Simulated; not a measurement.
Consider the energy change on adding H to slab B from H2 (gas). Reaction: cell B + 1/2 H2 (gas) → cell A. The sign is products less reactants.

Cell A: a slab of Mg (hcp, P6₃/mmc) cut along (0001), 55 atoms, hexagonal cell of 9.58 Å (79.6 Å²), symmetry Cm, 13.8 Å thick under 16 Å of vacuum, in-plane vectors held at the crystal's; planes from bottom to top: Mg9 × 5 | LiMg8 | H; added, foreign or displaced atoms, above the top plane and within the planes: H in a threefold hollow, bound to Li and two Mg of the top plane, and Li with 9 Mg at 3.06–3.31 Å; against B it holds H more, on a cell with nine atoms a plane; spin state with PBE: run without spin, k-point mesh 5×5×1.
```yaml
crystal:
  lattice:
    - [9.58494, 0.00000, 0.00000]
    - [-4.79247, 8.30081, 0.00000]
    - [0.00000, 0.00000, 30.00155]
  atoms:
    - { symbol: Mg, position: [0.11130, 0.22226, 0.26689] }
    - { symbol: Mg, position: [0.22205, 0.11077, 0.35454] }
    - { symbol: Mg, position: [0.11054, 0.22201, 0.44036] }
    - { symbol: Mg, position: [0.22175, 0.11017, 0.52702] }
    - { symbol: Mg, position: [0.11137, 0.22197, 0.61251] }
    - { symbol: Li, position: [0.22925, 0.12516, 0.70198] }
    - { symbol: Mg, position: [0.11096, 0.55547, 0.26679] }
    - { symbol: Mg, position: [0.22208, 0.44467, 0.35454] }
    - { symbol: Mg, position: [0.11131, 0.55560, 0.44023] }
    - { symbol: Mg, position: [0.22162, 0.44501, 0.52653] }
    - { symbol: Mg, position: [0.11098, 0.55595, 0.61235] }
    - { symbol: Mg, position: [0.22260, 0.44129, 0.70054] }
    - { symbol: Mg, position: [0.11112, 0.88890, 0.26689] }
    - { symbol: Mg, position: [0.22252, 0.77786, 0.35448] }
    - { symbol: Mg, position: [0.11111, 0.88889, 0.44046] }
    - { symbol: Mg, position: [0.22124, 0.77726, 0.52614] }
    - { symbol: Mg, position: [0.11195, 0.89057, 0.61414] }
    - { symbol: Mg, position: [0.22283, 0.77692, 0.70002] }
    - { symbol: Mg, position: [0.44430, 0.22226, 0.26689] }
    - { symbol: Mg, position: [0.55584, 0.11105, 0.35449] }
    - { symbol: Mg, position: [0.44480, 0.22201, 0.44036] }
    - { symbol: Mg, position: [0.55555, 0.11074, 0.52614] }
    - { symbol: Mg, position: [0.44393, 0.22197, 0.61251] }
    - { symbol: Mg, position: [0.55691, 0.10914, 0.69786] }
    - { symbol: Mg, position: [0.44444, 0.55554, 0.26681] }
    - { symbol: Mg, position: [0.55592, 0.44467, 0.35454] }
    - { symbol: Mg, position: [0.44457, 0.55580, 0.44033] }
    - { symbol: Mg, position: [0.55673, 0.44501, 0.52653] }
    - { symbol: Mg, position: [0.44442, 0.55550, 0.61216] }
    - { symbol: Mg, position: [0.55203, 0.44129, 0.70054] }
    - { symbol: Mg, position: [0.44445, 0.88876, 0.26684] }
    - { symbol: Mg, position: [0.55559, 0.77786, 0.35453] }
    - { symbol: Mg, position: [0.44451, 0.88882, 0.44015] }
    - { symbol: Mg, position: [0.55524, 0.77715, 0.52609] }
    - { symbol: Mg, position: [0.44332, 0.88843, 0.61123] }
    - { symbol: Mg, position: [0.55648, 0.77963, 0.69855] }
    - { symbol: Mg, position: [0.77785, 0.22237, 0.26678] }
    - { symbol: Mg, position: [0.88854, 0.11105, 0.35449] }
    - { symbol: Mg, position: [0.77759, 0.22185, 0.44009] }
    - { symbol: Mg, position: [0.88852, 0.11074, 0.52614] }
    - { symbol: Mg, position: [0.77811, 0.22288, 0.61095] }
    - { symbol: Mg, position: [0.88556, 0.10914, 0.69786] }
    - { symbol: Mg, position: [0.77784, 0.55547, 0.26679] }
    - { symbol: Mg, position: [0.88861, 0.44389, 0.35450] }
    - { symbol: Mg, position: [0.77762, 0.55560, 0.44023] }
    - { symbol: Mg, position: [0.88908, 0.44483, 0.52570] }
    - { symbol: Mg, position: [0.77830, 0.55595, 0.61235] }
    - { symbol: Mg, position: [0.88746, 0.44159, 0.69999] }
    - { symbol: Mg, position: [0.77764, 0.88876, 0.26684] }
    - { symbol: Mg, position: [0.88867, 0.77786, 0.35448] }
    - { symbol: Mg, position: [0.77765, 0.88882, 0.44015] }
    - { symbol: Mg, position: [0.88935, 0.77726, 0.52614] }
    - { symbol: Mg, position: [0.77845, 0.88843, 0.61123] }
    - { symbol: Mg, position: [0.88742, 0.77692, 0.70002] }
    - { symbol: H, position: [0.33344, 0.33355, 0.72603] }
```

Cell B: a slab of Mg (hcp, P6₃/mmc) cut along (0001), 54 atoms, hexagonal cell of 9.58 Å (79.6 Å²), symmetry P3m1, 13.0 Å thick under 16 Å of vacuum, in-plane vectors held at the crystal's; planes from bottom to top: Mg9 × 5 | LiMg8; added, foreign or displaced atoms, within the planes: Li bound to 9 Mg at 3.14–3.19 Å; spin state with PBE: run without spin, k-point mesh 5×5×1.
```
CELL_PARAMETERS angstrom
      9.58494     0.00000     0.00000
     -4.79247     8.30081     0.00000
      0.00000     0.00000    28.99083
ATOMIC_POSITIONS crystal
  Mg 0.11124 0.22210 0.27588
  Mg 0.22222 0.11111 0.36671
  Mg 0.11101 0.22232 0.45561
  Mg 0.22222 0.11111 0.54507
  Mg 0.11137 0.22196 0.63411
  Li 0.22222 0.11111 0.72180
  Mg 0.11078 0.55539 0.27574
  Mg 0.22222 0.44452 0.36665
  Mg 0.11117 0.55558 0.45544
  Mg 0.22219 0.44466 0.54457
  Mg 0.11185 0.55593 0.63324
  Mg 0.22149 0.44377 0.72406
  Mg 0.11124 0.88914 0.27588
  Mg 0.22222 0.77770 0.36665
  Mg 0.11101 0.88870 0.45561
  Mg 0.22219 0.77754 0.54457
  Mg 0.11137 0.88941 0.63411
  Mg 0.22149 0.77772 0.72406
  Mg 0.44419 0.22210 0.27588
  Mg 0.55564 0.11112 0.36665
  Mg 0.44464 0.22232 0.45561
  Mg 0.55580 0.11114 0.54457
  Mg 0.44392 0.22196 0.63411
  Mg 0.55561 0.11185 0.72406
  Mg 0.44466 0.55598 0.27578
  Mg 0.55564 0.44452 0.36665
  Mg 0.44442 0.55550 0.45551
  Mg 0.55580 0.44466 0.54457
  Mg 0.44446 0.55559 0.63330
  Mg 0.55561 0.44377 0.72406
  Mg 0.44466 0.88868 0.27578
  Mg 0.55556 0.77778 0.36676
  Mg 0.44442 0.88892 0.45551
  Mg 0.55556 0.77778 0.54436
  Mg 0.44446 0.88887 0.63330
  Mg 0.55556 0.77778 0.72447
  Mg 0.77794 0.22256 0.27574
  Mg 0.88881 0.11112 0.36665
  Mg 0.77775 0.22216 0.45544
  Mg 0.88868 0.11114 0.54457
  Mg 0.77741 0.22148 0.63324
  Mg 0.88957 0.11185 0.72406
  Mg 0.77794 0.55539 0.27574
  Mg 0.88889 0.44444 0.36673
  Mg 0.77775 0.55558 0.45544
  Mg 0.88889 0.44444 0.54433
  Mg 0.77741 0.55593 0.63324
  Mg 0.88889 0.44444 0.72427
  Mg 0.77735 0.88868 0.27578
  Mg 0.88881 0.77770 0.36665
  Mg 0.77783 0.88892 0.45551
  Mg 0.88868 0.77754 0.54457
  Mg 0.77774 0.88887 0.63330
  Mg 0.88957 0.77772 0.72406
```

Reference: an isolated H2 molecule (singlet) in a box of 11 × 11 × 13 Å.

Computed with an electronic-structure code (plane waves, PAW), its PAW set soft_1, cutoff 420 eV, 500 eV for r2SCAN. The structures are at rest with PBE, within the held lattices; other levels are single points on them. Neutral cells; Fermi-Dirac smearing of at most 0.10 eV in the solids, energies taken to zero width. The lattices are those relaxed with PBE, so at other levels the solids can be strained, which adds to the spread. Larger cells are relaxed from a start prepared with the learned potential CHGNet, on a coarser mesh till forces fall under 0.03 eV/Å, which some starts already meet. A dispersion term (D3(BJ), or D4 for r2SCAN) was computed beside these levels and is taken off wherever the name lacks it. No zero-point or thermal terms. Cells are local rest points, mostly with their start's symmetry. No correction for cell size. Cell A has symmetry Cm and got no random move, so less symmetric positions, which may lie lower, weren't tried. Cell B has symmetry P3m1 and got no random move, so less symmetric positions, which may lie lower, weren't tried.

Q: Predict the value from r2SCAN.

A: -0.20 eV, for cell B + 1/2 H2 (gas) → cell A.

Q: List the value at the remaining levels and say how far they part.

A: 
| Method | value (eV) | less r2SCAN |
|---|---|---|
| PBE | -0.14 | 0.06 |

The levels span 0.06 eV, from r2SCAN (-0.20) to PBE (-0.14).

The program is a quantum-chemistry and plane-wave code.
